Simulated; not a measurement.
Base system: K in the bcc (W type) structure (space group Im-3m, No. 229; a = 5.2881 Å; relaxed with 0.1 eV smearing). Axes: x, y, z lie along the cube axes.

All numbers come from an electronic-structure code, PBE, PAW, cutoff 420 eV, without spin-orbit coupling.

Base values:

```
Property   Result
--------  -------
Pressure  0.0 GPa
```

It is then changed as follows: biaxial strain +2.00 %, plane normal [001], relaxed out of plane (Cartesian); in-plane vectors clamped, the third vector and the atoms free.

Predict the new out-of-plane strain.

The out-of-plane strain amounts to -3.00 %.

What happens to the energy relative to the base?

The energy goes up by 0.4 meV/atom.

What does the calculation give for the pressure after the change?

The pressure (mean of the normal stresses, compression positive) remains 0.0 GPa.

No phonon test of stability was made.
